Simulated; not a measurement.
ZnTe (within 0.1 Å of F-43m, No. 216, 6 atoms in the cell; start mp-571195) was calculated with r²SCAN (plane waves, PAW).

Numerical settings: plane-wave cutoff 560 eV, 12×12×4 k mesh (along the axes of the cell as run), Fermi–Dirac smearing 0.01 eV, scalar-relativistic PAW data made under PBE.

Cell (relaxed at this level):

```cif
data_Te3Zn3
_chemical_formula_sum 'Zn3 Te3'
_space_group_name_H-M_alt 'P 1'
_space_group_IT_number 1
_cell_length_a 4.32388
_cell_length_b 4.32388
_cell_length_c 10.59094
_cell_angle_alpha 90.000
_cell_angle_beta 90.000
_cell_angle_gamma 120.000
loop_
_space_group_symop_operation_xyz
  'x, y, z'
loop_
_atom_site_label
_atom_site_type_symbol
_atom_site_fract_x
_atom_site_fract_y
_atom_site_fract_z
_atom_site_occupancy
Zn1 Zn 0.66667 0.66658 0.69333 1
Zn2 Zn 0.33342 0.00009 0.02667 1
Zn3 Zn 0.99991 0.33333 0.36000 1
Te1 Te 0.66659 0.66665 0.44333 1
Te2 Te 0.33335 0.99994 0.77666 1
Te3 Te 0.00006 0.33341 0.10999 1
```

Q: Estimate the band gap and bulk modulus B0 that the calculation returns.

A: 
* **band gap**: 1.78 eV (on the SCF k mesh)
* **bulk modulus B0**: 49.8 GPa

Note: the bulk modulus is −V dP/dV from two relaxed cells at ±2 % in volume.

Spin–orbit coupling is not included; with these elements it can move the gap by several tenths of an eV or more.

Computing time: roughly 6 core-minutes.

A start named mp-… is a Materials Project structure, which need not be a measured phase.
